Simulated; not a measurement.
The parent structure is AlPO4 (space group I-4, No. 82; a = 5.034 Å, c = 7.408 Å).

Perturbation: a hydrostatic pressure of 0.3 GPa.

Levels (PAW): PBEsol (420 eV, no spin-orbit coupling); HSE06 (420 eV, no spin-orbit coupling).

The geometry is relaxed with PBEsol.

| Item | Result |
|---|---|
| PBEsol lowest conduction level above the VBM at special points | Γ 5.80 eV; N 7.98 eV; M 8.57 eV |

**Question.** Predict the lowest conduction level above the VBM at special points from HSE06.

**Answer.** The lowest conduction level above the VBM at special points becomes Γ 7.62 eV; N 10.01 eV; M 10.43 eV (PBEsol: Γ 5.80 eV; N 7.98 eV; M 8.57 eV).

Single points use the geometry relaxed with PBEsol. The levels and masses belong to the bands next to the band gap. Load acts through the strain it causes; cell and atoms are relaxed under it. Whether these cells are dynamically stable was not tested.
